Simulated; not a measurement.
## A computed series for Ti: response to strain

Consider Ti in the hcp (Mg type) structure (space group P6_3/mmc, No. 194; a = 2.9398 Å, c = 4.6540 Å; relaxed with 0.1 eV smearing). Axes: x lies along a and z along c of the hexagonal cell.

Strains are applied to the cell and any free atomic positions relax.

Method: PBE, no spin-orbit coupling.

Notes on the quantities. energy relative to the base: free energy F.

```json
[
 {"variant": "base", "energy relative to the base": "0 meV/atom", "largest internal atomic displacement": "–", "volume per atom": "17.42 Å³"},
 {"variant": "uniaxial strain ε_xx = −3.00 %", "energy relative to the base": "…", "largest internal atomic displacement": "0.034 Å", "volume per atom": "16.89 Å³"},
 {"variant": "uniaxial strain ε_xx = −2.00 %", "energy relative to the base": "+3.7 meV/atom", "largest internal atomic displacement": "0.021 Å", "volume per atom": "17.07 Å³"},
 {"variant": "uniaxial strain ε_xx = −1.00 %", "energy relative to the base": "+0.9 meV/atom", "largest internal atomic displacement": "0.011 Å", "volume per atom": "17.24 Å³"},
 {"variant": "uniaxial strain ε_xx = −0.50 %", "energy relative to the base": "+0.2 meV/atom", "largest internal atomic displacement": "–", "volume per atom": "17.33 Å³"},
 {"variant": "uniaxial strain ε_xx = +0.50 %", "energy relative to the base": "+0.2 meV/atom", "largest internal atomic displacement": "–", "volume per atom": "17.50 Å³"},
 {"variant": "uniaxial strain ε_xx = +1.00 %", "energy relative to the base": "+0.9 meV/atom", "largest internal atomic displacement": "…", "volume per atom": "17.59 Å³"},
 {"variant": "uniaxial strain ε_xx = +1.50 %", "energy relative to the base": "…", "largest internal atomic displacement": "…", "volume per atom": "17.68 Å³"},
 {"variant": "uniaxial strain ε_xx = +2.00 %", "energy relative to the base": "+3.4 meV/atom", "largest internal atomic displacement": "0.020 Å", "volume per atom": "17.76 Å³"},
 {"variant": "uniaxial strain ε_xx = +3.00 %", "energy relative to the base": "+7.4 meV/atom", "largest internal atomic displacement": "0.029 Å", "volume per atom": "17.94 Å³"}
]
```

Q: Complete the table.

A: 
- uniaxial strain ε_xx = −3.00 %, energy relative to the base: +8.4 meV/atom
- uniaxial strain ε_xx = +1.00 %, largest internal atomic displacement: 0.012 Å
- uniaxial strain ε_xx = +1.50 %, energy relative to the base: +1.9 meV/atom
- uniaxial strain ε_xx = +1.50 %, largest internal atomic displacement: 0.015 Å

Stability against distortions was not tested. All final runs are without spin polarisation.
